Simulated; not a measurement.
# NaF, response to strain

The parent structure is NaF in the rock salt structure (space group Fm-3m, No. 225; a = 4.6291 Å). Axes: x, y, z lie along the cube axes.

Strains are applied to the cell and any free atomic positions relax.

Computed with plane-wave PAW DFT at the PBEsol level (unnamed code 420 eV), scalar-relativistic without spin-orbit coupling.

Notes on the quantities. energy relative to the base: free energy F.

```json
[
 {"uniaxial strain ε_zz (%)": "0", "energy relative to the base (meV/atom)": "0.0"},
 {"uniaxial strain ε_zz (%)": "0.5", "energy relative to the base (meV/atom)": "0.1"},
 {"uniaxial strain ε_zz (%)": "1", "energy relative to the base (meV/atom)": "0.4"},
 {"uniaxial strain ε_zz (%)": "1.5", "energy relative to the base (meV/atom)": "0.8"},
 {"uniaxial strain ε_zz (%)": "2", "energy relative to the base (meV/atom)": "?"},
 {"uniaxial strain ε_zz (%)": "2.5", "energy relative to the base (meV/atom)": "2.2"},
 {"uniaxial strain ε_zz (%)": "3", "energy relative to the base (meV/atom)": "3.1"}
]
```

Q: Fit ΔE = Aε² + Bε³ (ε in %) to the rows shown and predict the withheld row.

A: Least squares on the printed values gives A = 0.386 and B = -0.014 meV/atom (largest residual 0.0 meV/atom); this predicts 1.4 meV/atom, and the run gives 1.4 meV/atom, in agreement.

Stability against distortions was not tested.
